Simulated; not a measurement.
LaBr3 (P6₃/m, No. 176), treated with revPBE (plane waves, PAW).

Run with plane-wave cutoff 520 eV, scalar-relativistic PAW data made under PBE.

Computed at the level's own relaxed cell.

Task: Predict the volume per atom, lattice parameter a and lattice parameter c.

Result: 
- volume per atom = 34.47 Å³/atom
- lattice parameter a = 8.469 Å
- lattice parameter c = 4.439 Å

Note: the cell is over a tenth larger than the published one: the level's own overestimate first of all, though another phase or state, or a fault of the published cell, is possible; the bulk modulus comes from volumes at which shape and atoms were relaxed.

Spin–orbit coupling is not included.

Computed values are for the static lattice.
